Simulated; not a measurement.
## Unnamed-code run on CoPt (P1, 2 atoms in the cell): self-consistent single point

Method: LDA (PW92), PAW files made with PBE (plane waves; the unnamed code).

Input as run:

Unnamed-code input:
```yaml
# CoPt
crystal:
  lattice:
    - [2.677860, 0.000000, 0.000000]
    - [0.000000, 2.677860, 0.000000]
    - [0.000000, 0.000000, 3.725220]
  atoms:
    - { symbol: Co, position_ang: [0.003082, 0.011314, 0.012055], spin: 3.0 }
    - { symbol: Pt, position_ang: [1.335848, 1.327616, 1.850555], spin: 1.0 }
basis:
  ecutwfc: 420.0 eV
kpoints:
  mp_grid: { grid: [12, 12, 9] }
hamiltonian:
  xc: lda
  pseudopotentials: { paw: { folder: ./paw }, kind: paw }
magnetization:
  spin_polarized: true
scf:
  occupations: { method: fermi_dirac, width: 0.1 eV }
output:
  forces: true
  eigenvalues: true
  stress: true
```

The program printed (abridged):

```
Pseudopotentials: kind: paw
Pseudopotential: Co, paw, valence charge 17
Pseudopotential: Pt, paw, valence charge 18
Crystal: 2 atoms, lattice volume = 26.713 Å³
Basis set: ecut = 420 eV, 521 PW (Γ)
Bands: 24, of which v1, the nominal top of the filled ones, is band 18 counted from 1 (17 counted from 0)
Symmetry: 1 space group operations
Space group: P1 (ITA 1), of the structure as read, at distance tolerance 3.0e-5 Å
Magnetic group: BNS 1.1 (UNI 1), of the structure as read, at distance tolerance 3.0e-5 Å
k-points: 650 of 1296 (time reversal used)
PAW frozen core: Co, regenerated for the run's functional, and the local potential with it
PAW frozen core: Pt, regenerated for the run's functional, and the local potential with it
Initial density: superposition of atomic densities (chi_scale 0.1, normalization cell)
Starting moments: Σ|m| = 4 μB on 2 of 2 sites
Initial wavefunctions: pseudopotential atomic-orbital guess
Eigensolver: davidson
Functional: x = slater, c = lda
SCF iter   1: F=—  HF=-17308.913411 eV  |F-HF|=—  |Δ(HF+E_count)|=         —  Δρ=8.89e-2 (↑8.89e-2 ↓6.83e-2)  dr2=2.39e0  dr2_m=1.08e0  M=2.391 μB ∫|m|=2.433 μB  β_m=0.30  ethr=3.10e-3  ⟨swp⟩=4.9  Hψ=118626  notcnv=0
Mixer restart at iter 1: flushing history
all-band conjugate gradients solve this SCF's bands
preconditioner: auto → none
SCF iter   2: F=—  HF=-17308.763567 eV  |F-HF|=—  |Δ(HF+E_count)|=   1.50e-1  Δρ=6.94e-2 (↑5.78e-2 ↓6.94e-2)  dr2=1.65e0  dr2_m=7.25e-1  M=2.295 μB ∫|m|=2.349 μB  β_m=0.62  ethr=3.10e-3  ⟨swp⟩=2.0  Hψ=47712  notcnv=0  defer=784
SCF iter   3: F=—  HF=-17310.439119 eV  |F-HF|=—  |Δ(HF+E_count)|=    1.68e0  Δρ=1.16e-1 (↑8.42e-2 ↓1.16e-1)  dr2=9.40e0  dr2_m=7.12e-2  M=2.457 μB ∫|m|=2.548 μB  β_m=0.43  ethr=3.10e-3  ⟨swp⟩=3.9  Hψ=72550  notcnv=0  defer=792  recentre
SCF iter   4: F=—  HF=-17309.098094 eV  |F-HF|=—  |Δ(HF+E_count)|=    1.34e0  Δρ=1.17e-2 (↑4.87e-3 ↓1.17e-2)  dr2=2.55e-2  dr2_m=1.35e-2  M=2.181 μB ∫|m|=2.284 μB  β_m=0.53  ethr=3.10e-3  ⟨swp⟩=3.0  Hψ=75016  notcnv=0  defer=796
SCF iter   5: F=—  HF=-17309.107759 eV  |F-HF|=—  |Δ(HF+E_count)|=   9.66e-3  Δρ=2.60e-3 (↑2.60e-3 ↓1.08e-3)  dr2=2.62e-3  dr2_m=2.60e-4  M=2.182 μB ∫|m|=2.292 μB  β_m=0.56  ethr=7.27e-5  ⟨swp⟩=1.8  Hψ=45353  notcnv=0  defer=892
SCF iter   6: F=—  HF=-17309.112872 eV  |F-HF|=—  |Δ(HF+E_count)|=   5.11e-3  Δρ=4.96e-4 (↑3.83e-4 ↓4.96e-4)  dr2=3.18e-4  dr2_m=8.37e-6  M=2.189 μB ∫|m|=2.299 μB  β_m=0.69  ethr=7.48e-6  ⟨swp⟩=2.2  Hψ=48665  notcnv=0  defer=884
SCF iter   7: F=—  HF=-17309.113620 eV  |F-HF|=—  |Δ(HF+E_count)|=   7.48e-4  Δρ=3.97e-4 (↑1.42e-4 ↓3.97e-4)  dr2=4.70e-5  dr2_m=1.06e-5  M=2.186 μB ∫|m|=2.297 μB  β_m=0.69  ethr=9.09e-7  ⟨swp⟩=2.0  Hψ=43019  notcnv=0  defer=871
SCF iter   8: F=—  HF=-17309.113653 eV  |F-HF|=—  |Δ(HF+E_count)|=   3.31e-5  Δρ=2.45e-4 (↑1.10e-4 ↓2.45e-4)  dr2=2.49e-5  dr2_m=4.53e-6  M=2.185 μB ∫|m|=2.296 μB  β_m=0.65  ethr=1.34e-7  ⟨swp⟩=2.0  Hψ=43501  notcnv=0  defer=872
SCF iter   9: F=—  HF=-17309.113652 eV  |F-HF|=—  |Δ(HF+E_count)|=   6.61e-7  Δρ=3.15e-5 (↑3.15e-5 ↓2.73e-5)  dr2=5.72e-7  dr2_m=2.09e-8  M=2.185 μB ∫|m|=2.296 μB  β_m=0.67  ethr=7.12e-8  ⟨swp⟩=2.1  Hψ=41085  notcnv=0  defer=880
SCF iter  10: F=—  HF=-17309.113652 eV  |F-HF|=—  |Δ(HF+E_count)|=   5.00e-8  Δρ=1.80e-5 (↑1.80e-5 ↓1.70e-5)  dr2=3.18e-7  dr2_m=2.49e-8  M=2.185 μB ∫|m|=2.296 μB  β_m=0.60  ethr=1.63e-9  ⟨swp⟩=2.0  Hψ=47767  notcnv=0  defer=880
SCF iter  11: F=—  HF=-17309.113653 eV  |F-HF|=—  |Δ(HF+E_count)|=   1.58e-7  Δρ=4.32e-6 (↑3.67e-6 ↓4.32e-6)  dr2=1.74e-8  dr2_m=9.76e-10  M=2.185 μB ∫|m|=2.296 μB  β_m=0.80  ethr=9.09e-10  ⟨swp⟩=2.0  Hψ=41050  notcnv=0  defer=876
SCF iter  12: F=-17309.113653 eV  HF=-17309.113653 eV  |F-HF|=2.71e-8  |Δ(HF+E_count)|=   1.99e-8  Δρ=7.67e-6 (↑2.33e-6 ↓7.67e-6)  dr2=2.94e-8  dr2_m=2.61e-9  M=2.185 μB ∫|m|=2.296 μB  ethr=4.99e-11  ⟨swp⟩=5.1  Hψ=103900  notcnv=0
SCF 1 converged in 12 iterations: F = -17309.113653 eV  dr2 = 2.94e-8
SCF converged after 12 iterations
Magnetization: 2.1855 μB (18.5927 up, 16.4073 down)
Absolute magnetization: 2.2966 μB (∫|ρ↑−ρ↓|, with the PAW one-centre terms)
Spin contamination: 0.0398 ħ² per cell (⟨S²⟩ above its minimum at these occupations)
Per-site moments (μB) at R_I (Å): [(1.8411284923221898, 1.082684689425178), (0.39274983800142554, 1.082684689425178)]
Free energy (F): -17309.113653 eV
Harris-Foulkes:  -17309.113653 eV  (|F-HF|=2.71e-8)
Internal energy: -17309.032003 eV  (E = F + TS)
E sigma→0 (E₀):  -17309.072828 eV
Entropy (-TS):   -0.081650 eV (-40.825 meV/atom)
Fermi energy:    20.430445 eV
--- Per-component energies (eV) ---
  E_band       = -396.032003
  E_kinetic    = 887.736827
  E_local      = -4215.000860  (includes V_loc(G=0)·N_el)
  E_nonlocal   = 650.368355
  E_hartree    = 1775.271313
  E_xc         = -322.406055
  E_vxc        = -389.175901  (∫ρ·V_xc dr)
  E_paw        = -10715.938987  (= ΣΔE_a)
  E_vpaw       = -880.508080  (= ΣTr[D̂ρ^β])
  E_aug_tail   = 0.000972  (compensation charges beyond the density's cutoff)
  E_ewald      = -5369.945727
  E_core_change = 0.882159  (= ΣΔE_core)
  E_smearing   = -0.081650  (= −TS)
  E_closure    = 0.000000  (closes the sum)
  Σ components = -17309.113653   (vs F -17309.113653, Δ=0.00e0)
--- Forces (eV/Å), atoms counted from 1 ---
  atom   1  Co    -0.02105712    -0.07723209    -0.15122187
  atom   2  Pt     0.02105808     0.07723565     0.15122627
  max |Σ_I F_I| component: 4.41e-6 eV/Å
--- Stress (GPa, compression-positive) ---
      -12.775491       0.012344       0.029728
        0.012344     -12.777809       0.109016
        0.029728       0.109016     -14.557120
  P = ⅓ Tr σ = -13.3701 GPa (-133.701 kbar)
  The stress holds the Pulay correction. Without it, at fixed plane waves, as pw.x and ABINIT print it: P = -13.4465 GPa
--- Band table (eV; the first three rows and the last of 1300) ---
  k-point 0 ↑: bands = ["-78.5122", "-74.8839", "-38.5672", "-38.5092", "-38.5091", "-32.5242", "-32.4063", "-32.4062", "10.6020", "14.0768", "14.0862", "17.1487", "17.1515", "17.5669", "18.6218", "18.8103", "20.0634", "20.1398", "20.1431", [...]
  k-point 1 ↑: bands = ["-78.5122", "-74.8839", "-38.5669", "-38.5091", "-38.5090", "-32.5257", "-32.4064", "-32.4063", "10.7530", "14.1146", "14.1469", "17.2104", "17.2130", "17.5073", "18.6474", "18.7384", "20.0004", "20.0022", "20.0340", [...]
  k-point 2 ↑: bands = ["-78.5121", "-74.8840", "-38.5663", "-38.5090", "-38.5088", "-32.5294", "-32.4066", "-32.4065", "11.1818", "14.2161", "14.3061", "17.3436", "17.3940", "17.4032", "18.5402", "18.7179", "19.6293", "19.6303", "19.9513", [...]
  k-point 649 ↓: bands = ["-78.2478", "-72.7560", "-36.5355", "-36.5354", "-36.5076", "-32.4732", "-32.4731", "-32.1891", "14.2577", "15.6438", "15.6445", "17.7099", "18.6570", "18.6653", "19.1573", "20.2489", "21.3130", "21.5270", "27.5827", [...]
```

The run converged in 12 iterations.

The starting cell comes from a database of computed structures (which also holds hypothetical and non-ambient phases and stackings), without a prior relaxation at this level. Its atoms were displaced at random from the sites of space group no. 123. Spin-orbit coupling is off. The magnetic order is the one reached from the typed start; others were not searched systematically. With a pressure of about -13 GPa the cell is away from its equilibrium volume at this level. The unnamed code's pressure includes its estimate of the finite-basis (Pulay) stress.

Cost on one core of a shared machine: roughly 90 s.
